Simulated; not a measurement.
The parent structure is SnTe in the rock salt structure (space group Fm-3m, No. 225).

```xyz
2
Lattice="0.0000 3.2046 3.2046 3.2046 0.0000 3.2046 3.2046 3.2046 0.0000" Properties=species:S:1:pos:R:3 pbc="T T T"
Sn     0.0000     0.0000     0.0000
Te     3.2046     3.2046     3.2046
```

Level of theory: PBE (PAW, spin-orbit coupling left out).

Before the change:

```
Property     Value
--------  --------
Pressure  0.00 GPa
```

It is then changed as follows: every lattice vector is stretched by 2.00 %, atoms relaxed at fixed cell.

Predict the new mean gap deformation potential ΔEg/Δln V.

The mean gap deformation potential ΔEg/Δln V is +2.6 eV.

Estimate the effect on the electron mass.

The electron mass is 0.099 mₑ along k, 0.12 mₑ across (at L).

What happens to the pressure?

The pressure goes from zero to -2.11 GPa.

Spin-orbit coupling, left out here, matters for SnTe: the real rock salt crystal has an inverted band order at L, so its gap can respond to volume with the opposite sign, and its masses can differ too. The cells carry an imposed strain or load. Effective masses come from finite differences of ±0.01 Å⁻¹. Along k means along the line from Γ to the band edge. Whether these cells are dynamically stable was not tested. SnTe is a narrow-gap semiconductor, so the size of its gap depends strongly on the functional and on spin-orbit coupling.
